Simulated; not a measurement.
```yaml
crystal:
  lattice:
    - [3.00776, 0.00000, 0.00000]
    - [0.00000, 3.00776, 0.00000]
    - [0.00000, 0.00000, 12.92276]
  atoms:
    - { symbol: Mg, position: [0.00000, 0.00000, 0.00262] }
    - { symbol: O, position: [0.50000, 0.50000, 0.00329] }
    - { symbol: Mg, position: [0.50000, 0.50000, 0.16774] }
    - { symbol: O, position: [0.00000, 0.00000, 0.16767] }
    - { symbol: Mg, position: [0.00000, 0.00000, 0.33226] }
    - { symbol: O, position: [0.50000, 0.50000, 0.33233] }
    - { symbol: Mg, position: [0.50000, 0.50000, 0.49738] }
    - { symbol: O, position: [0.00000, 0.00000, 0.49671] }
    - { symbol: Ti, position: [0.00000, 0.00000, 0.67274] }
    - { symbol: N, position: [0.50000, 0.50000, 0.66550] }
    - { symbol: Ti, position: [0.50000, 0.50000, 0.82726] }
    - { symbol: N, position: [0.00000, 0.00000, 0.83450] }
```

These are PBE (plane waves to 420 eV, PAW) values and carry that method's errors. No spin–orbit coupling; the runs are not spin-polarised. Its k-point mesh 12×12×3, Fermi–Dirac width 0.05 eV.

**Question.** This cell holds two materials in layers. Name them.

**Answer.** A (001) superlattice of 4 layers of MgO and 2 of TiN (both in the rock salt type), in-plane lattice that of MgO; the cell holds Mg4O4Ti2N2.
